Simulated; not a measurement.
BeSe under load (space group R3m), PBEsol with spin-orbit coupling, rigid bands run with an electronic-structure code. Condition of this run: uniaxial stress along [111] of -2 GPa (compression positive) (the target of the relaxation). Band gap 2.30 eV, N_c = 1.96e19 cm⁻³ and N_v = 1.07e19 cm⁻³ at 300 K, conductivity masses of 0.352 mₑ (electrons) and 0.532 mₑ (holes). Take k_BT = 0.02585 eV.

Task: Find the intrinsic carrier density and the intrinsic Fermi level.

Result: n_i = √(N_c N_v) exp(−E_g/2k_BT) = 1.45e19 × exp(−44.48) = 6.9e-1 cm⁻³. The level lies (k_BT/2) ln(N_v/N_c) = -8 meV from mid-gap (positive towards the conduction band). Each 0.1 eV added to the gap lowers n_i by a factor of 6.9.

Task: What built-in voltage has an abrupt junction with N_A = 1e16 and N_D = 1e18 cm⁻³, all dopants ionised?

Result: V_bi = E_g/e − (k_BT/e) ln(N_c N_v/(N_A N_D)) = 2.30 − 0.02585 × 9.95 = 2.04 V, for the computed gap.

Task: A film of it is 3 nm thick. Estimate the confinement energies in an infinite well.

Result: ħ²π²/(2m t²) = 0.376 eV·nm²/(m/mₑ × t²) gives 119 meV for electrons and 78.5 meV for holes, so the gap would widen to about 2.50 eV. Finite barriers and nonparabolic bands lower this, and with several valleys or bands the heaviest mass along the normal sets the lowest level, not this average.

Rigid bands with the computed gap; masses take one relaxation time for all states.
